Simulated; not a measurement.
Step 1 of the relaxation of Ga on the Si site in silicon, charge −1: positions (Å) and forces (eV/Å). All values below come from PBE, PAW (plane waves to 420 eV). 2×2×2 shifted k-points, no spin polarisation. The relaxation began from host sites, with small random moves.

```
64
Lattice="10.9397 0.0000 0.0000 0.0000 10.9397 0.0000 0.0000 0.0000 10.9397" Properties=species:S:1:pos:R:3:forces:R:3 pbc="T T T"
Ga     0.0173     0.0478    -0.0319   -0.3849   -0.3985    0.4547
Si     0.0570     2.7347     2.7537   -0.7413    0.0319   -0.0138
Si     1.3102     1.3553     1.3806    1.0576    0.2310    0.1194
Si     1.3626     4.0981     4.1087    0.2026    0.2846    0.0844
Si     2.7299    -0.0517     2.7048   -0.0877    0.9116    0.2582
Si     2.7208     2.7750     0.0424   -0.1046   -0.7390   -0.1054
Si     4.0956     1.3678     4.0965   -0.1200   -0.3320   -0.1001
Si     4.1054     4.0940     1.3684    0.2185    0.2644    0.0478
Si     0.0022     0.0087     5.4707   -0.0305   -0.1285   -0.0625
Si     0.0023     2.7839     8.1701   -0.0461   -0.4501    0.2844
Si     1.3606     1.3670     6.8315    0.1424    0.1895    0.0931
Si     1.3651     4.0977     9.5796    0.0775    0.2015   -0.0985
Si     2.7776     0.0399     8.1909   -0.6653   -0.7222    0.2430
Si     2.7287     2.7336     5.4635    0.0831   -0.0212    0.0511
Si     4.0965     1.3621     9.5764    0.0564    0.5122    0.2522
Si     4.1108     4.0998     6.8391   -0.1688   -0.0220   -0.0328
Si    -0.0009     5.4778    -0.0041   -0.0654   -0.0769    0.0305
Si     0.0225     8.1898     2.7885   -0.6219    0.2697   -0.9114
Si     1.3663     6.8376     1.3585    0.1045    0.1730    0.2003
Si     1.3661     9.5749     4.0939    0.1372    0.0006    0.2918
Si     2.7378     5.4651     2.7279   -0.0258    0.0153    0.0593
Si     2.7267     8.2611     0.0190    0.1807   -0.7609   -0.3532
Si     4.1112     6.8385     4.1009   -0.1737   -0.0044    0.0098
Si     4.1071     9.5696     1.3747    0.2455   -0.0675   -0.0375
Si     0.0084     5.4727     5.4714   -0.2323   -0.0795   -0.0025
Si    -0.0263     8.2578     8.2145    0.6119   -0.5892    0.0788
Si     1.3637     6.8295     6.8351   -0.1106    0.3347    0.2323
Si     1.3550     9.5878     9.6288    0.4878    0.0998   -1.0354
Si     2.7416     5.4677     8.2105   -0.0709    0.0449    0.0038
Si     2.7387     8.2128     5.4685   -0.1267   -0.1384    0.0152
Si     4.1113     6.8386     9.5713   -0.2977    0.2089    0.2888
Si     4.0974     9.5652     6.8400    0.2159    0.1789   -0.0631
Si     5.4691     0.0031     0.0084   -0.0177   -0.0261   -0.1184
Si     5.4729     2.7283     2.7403   -0.0109    0.0029   -0.0257
Si     6.8367     1.3585     1.3678   -0.0366    0.1041    0.1332
Si     6.8405     4.1089     4.1078   -0.0290   -0.0617   -0.0251
Si     8.1849    -0.0474     2.7040    0.2013    0.4064    0.3157
Si     8.1780     2.7714     0.0394    0.4127   -0.5004   -0.7029
Si     9.5697     1.3645     4.1105   -0.0619   -0.0597   -0.4072
Si     9.5694     4.1080     1.3739    0.2939   -0.0703    0.2248
Si     5.4698    -0.0029     5.4613   -0.0168    0.0834    0.1413
Si     5.4718     2.7338     8.1961    0.0464   -0.0783    0.2099
Si     6.8445     1.3729     6.8375    0.0714   -0.4220    0.1268
Si     6.8302     4.1066     9.5758   -0.0443    0.0187    0.0129
Si     8.2627    -0.0071     8.2187   -0.4939    0.5006   -0.0780
Si     8.2010     2.7272     5.4724    0.0292    0.0784   -0.0310
Si     9.6302     1.3818     9.5663   -0.8372    0.7278   -0.1878
Si     9.5634     4.1014     6.8386    0.0281    0.2839   -0.2701
Si     5.4666     5.4728    -0.0079   -0.0149   -0.0190    0.1442
Si     5.4725     8.2014     2.7429    0.1064   -0.0235   -0.1057
Si     6.8402     6.8389     1.3591    0.0957    0.1814   -0.2831
Si     6.8379     9.5799     4.0977   -0.0834   -0.1035    0.1296
Si     8.1985     5.4706     2.7286    0.0828    0.1048    0.0646
Si     8.2286     8.2239    -0.0516   -0.4791   -0.2808    0.6837
Si     9.5789     6.8359     4.0966   -0.0282   -0.1617    0.1806
Si     9.5333     9.5925     1.3265    0.7512   -0.4359    0.3621
Si     5.4673     5.4750     5.4768    0.0195   -0.0820   -0.0937
Si     5.4716     8.1968     8.2085    0.0362    0.1252   -0.0618
Si     6.8366     6.8287     6.8348    0.0436    0.1847    0.0132
Si     6.8386     9.5810     9.5704    0.0396    0.0581   -0.1957
Si     8.1961     5.4713     8.2029    0.0950   -0.0558    0.1144
Si     8.2115     8.2013     5.4649   -0.0822   -0.0136   -0.0368
Si     9.5671     6.8364     9.5796    0.1487    0.0454   -0.3962
Si     9.5721     9.5722     6.8283   -0.0129    0.0663   -0.1202
```

The cell's energy here lies 0.51 eV above the relaxed end, reached after 4 steps.
